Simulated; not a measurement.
The parent structure is TlBiTe2 (space group R-3m, No. 166; a = 4.501 Å, c = 23.086 Å (hexagonal axes)). Axes: x lies along a and z along c of the hexagonal cell.

Method: DFT with PBEsol, PAW potentials and a 420 eV plane-wave cutoff, spin-orbit coupling left out.

Base values:

| Quantity | Result |
|---|---|
| Electron mass | 0.083 mₑ along c, 0.088 mₑ across (at Γ) |

Now apply this change: the cell is compressed by 0.61 % along y with no lateral relaxation, atoms relaxed at fixed cell.

Problem. Estimate the effect on the stress and electron mass.

Solution. The stress (xx, yy, zz, yz, xz, xy; compression positive) amounts to (0.10, 0.42, 0.17, -0.11, 0.00, 0.00) GPa; the electron mass goes from 0.083 mₑ along c, 0.088 mₑ across (at Γ) to 0.086 mₑ along x, 0.091 mₑ along y, 0.079 mₑ along z (at Γ).

Spin-orbit coupling, missing from the scalar runs, can matter with Bi, Te and Tl. The levels and masses belong to the bands next to the band gap. The cells carry an imposed strain or load. Effective masses come from finite differences of ±0.01 Å⁻¹. Whether these cells are dynamically stable was not tested.
